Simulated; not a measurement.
## Several settings converged on ZnSe (R3m, 2 atoms in the cell)

```
CELL_PARAMETERS angstrom
      0.00000     2.82083     2.82083
      2.82083     0.00000     2.82083
      2.82083     2.82083     0.00000
ATOMIC_POSITIONS crystal
  Zn 0.00512 0.00512 0.00512
  Se 0.25000 0.25000 0.25000
```

Base method: LDA (PW92), default PAW files made with PBE (plane waves).

Base settings: basis.ecutwfc = 30.9 Ry; kpoints.mp_grid.grid = 8 8 8; hamiltonian.xc = lda; hamiltonian.pseudopotentials = {kind: paw} (the program's default PAW files); scf.occupations.method = fermi_dirac; scf.occupations.width = 0.0007 Ry.

The count of work is k-points × plane waves × bands × iterations; it is no time. 

**The cutoff for other potential files**

Level: DFT, LDA (PW92), plane waves, harder PAW files (source: dft) made with PBE.

In this ladder: hamiltonian.pseudopotentials = {kind: paw, source: dft}.

The second cell is the first with its lattice scaled by 0.98.

The mesh stays at the base's, so the ladder's end is converged at best in this setting alone.

The first pressure column holds the program's estimate of the finite-basis (Pulay) stress, which hides part of the cutoff error; the other is without it.

Only quantities that move along the ladder and can be compared are tabulated.

| basis.ecutwfc | free energy less the last step's (meV/atom) | energy of the compressed cell less the first (meV/atom) | pressure (GPa) | pressure without the Pulay estimate (GPa) | largest difference of a force vector from the last step's (eV/Å) | count of work / last |
|---|---|---|---|---|---|---|
| 21.7 Ry | 16242.79 | 130.80 | -0.32 | -577.26 | 0.177 | 0.11 |
| 26.8 Ry | 2676.56 | -7.58 | -2.44 | -127.47 | 0.045 | 0.15 |
| 33.8 Ry | 172.55 | -4.71 | -2.47 | -14.10 | 0.005 | 0.20 |
| 41.2 Ry | 6.62 | -4.42 | -2.51 | -3.07 | 0.000 | 0.28 |
| 48.5 Ry | 1.02 | -4.47 | -2.52 | -2.54 | 0.000 | 0.36 |
| 58.1 Ry | 0.62 | -4.47 | -2.52 | -2.52 | 0.000 | 0.45 |
| 72.8 Ry | 0.15 | -4.48 | -2.52 | -2.53 | 0.000 | 0.64 |
| 97 Ry | 0.00 | -4.48 | -2.52 | -2.52 | 0.000 | 1.0 |

Coarsest basis.ecutwfc that holds the energy of the compressed cell less the first within 0.2 meV/atom of the last step, with all finer ones: 41.2 Ry, at 0.28 of the last step's count of work; the step before is off by 0.23 meV/atom.

Coarsest basis.ecutwfc that holds the pressure within 0.5 GPa of the last step, with all finer ones: 26.8 Ry, at 0.15 of the last step's count of work; the step before is off by 2.2 GPa.

Coarsest basis.ecutwfc that holds the pressure without the Pulay estimate within 0.2 GPa of the last step, with all finer ones: 48.5 Ry, at 0.36 of the last step's count of work; the step before is off by 0.55 GPa.

The energy difference between the two cells stays within 1 meV/atom of the last step's from 33.8 Ry on, the total only from 58.1 Ry on: much of the error is common to both cells and cancels.

At the lowest cutoff the pressure without the Pulay estimate lies 575 GPa under the last step's, the usual sign of Pulay stress in an incomplete plane-wave basis.

**The density cutoff**

The second cell is the first with its lattice scaled by 0.98.

The mesh stays at the base's, so the ladder's end is converged at best in this setting alone.

Only quantities that move along the ladder and can be compared are tabulated.

```tsv
basis.ecutrho_ratio	free energy less the last step's (meV/atom)	energy of the compressed cell less the first (meV/atom)	pressure (GPa)
2	-9.03	-5.23	-2.10
3	-0.11	-4.56	-2.52
4	-0.01	-4.55	-2.53
5	0.00	-4.55	-2.53
6	0.00	-4.55	-2.53
8	0.00	-4.55	-2.53
10	0.00	-4.55	-2.53
12	0.00	-4.55	-2.53
16	0.00	-4.55	-2.53
```

Coarsest basis.ecutrho_ratio that holds the energy of the compressed cell less the first within 0.5 meV/atom of the last step, with all finer ones: 3; the step before is off by 0.67 meV/atom.

Coarsest basis.ecutrho_ratio that holds the pressure within 0.05 GPa of the last step, with all finer ones: 3; the step before is off by 0.43 GPa.

Coarsest basis.ecutrho_ratio that holds the free energy within 1 meV/atom of the last step, with all finer ones: 3; the step before is off by 9.0 meV/atom.

The energy difference between the two cells stays within 1 meV/atom of the last step's from 2 on, the total only from 3 on: much of the error is common to both cells and cancels.

**The relaxed cell against the cutoff**

On ZnSe (F-43m, 2 atoms in the cell): atoms on their sites.

In this ladder: relax = cell and atoms.

The mesh stays at the base's, so the ladder's end is converged at best in this setting alone.

Only quantities that move along the ladder and can be compared are tabulated.

```csv
basis.ecutwfc,relaxed volume (Å³/atom),relaxation steps
18.4 Ry,21.868,19
21.7 Ry,21.585,11
26.1 Ry,21.593,6
30.9 Ry,21.571,5
37.1 Ry,21.569,5
46.3 Ry,21.568,5
61.7 Ry,21.568,5
```

Coarsest basis.ecutwfc that holds the relaxed volume within 0.043 Å³/atom of the last step, with all finer ones: 21.7 Ry; the step before is off by 0.30 Å³/atom.

At the lowest cutoff the cell relaxes to a volume 1.4 % larger than at the highest. The program relaxes on a stress corrected for the finite basis.

On the base run: the starting cell has typed, rounded lattice constants, without a prior relaxation at this level. Its lattice was rescaled by up to half a per cent. One atom was moved a little off its site on purpose.

Left out of this page: 1 run of the series failed or unconverged.

Keys are those of the program.
